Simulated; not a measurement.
# PBE against r2SCAN: CaF2, 5 layers

Consider CaF2 in the fluorite structure (space group Fm-3m, No. 225; a = 5.5110 Å). Axes: x, y, z lie along the cube axes.

(Cell as relaxed with PBE.)

Levels (PAW): PBE (420 eV, no SOC); r2SCAN (500 eV, spin-orbit coupling left out).

Each level relaxes its own structure.

| base | PBE | r2SCAN |
|---|---|---|
| volume per atom | 13.95 Å³ | 13.41 Å³ |
| lattice parameter a | 551.1 pm | 543.9 pm |
| band gap | 7.14 eV | 8.03 eV |

One thing is altered: a free-standing slab of 5 layers (15 atoms, 3 a layer) is cut normal to [111], with 15 Å of vacuum and the in-plane cell held at bulk.

```
quantity                            PBE    r2SCAN
-----------------------------  --------  --------
band gap                        6.68 eV   7.64 eV
smallest direct gap             6.89 eV   7.85 eV
shortest interatomic distance  237.0 pm  234.0 pm
```

PBE's band gap lies 0.96 eV below r2SCAN's; PBE's smallest direct gap lies 0.953 eV below r2SCAN's; PBE's shortest interatomic distance lies 3.0 pm above r2SCAN's (1.3 %). Neither level is exact; r2SCAN is the comparison here, not a measurement.

Stability against distortions was not tested.
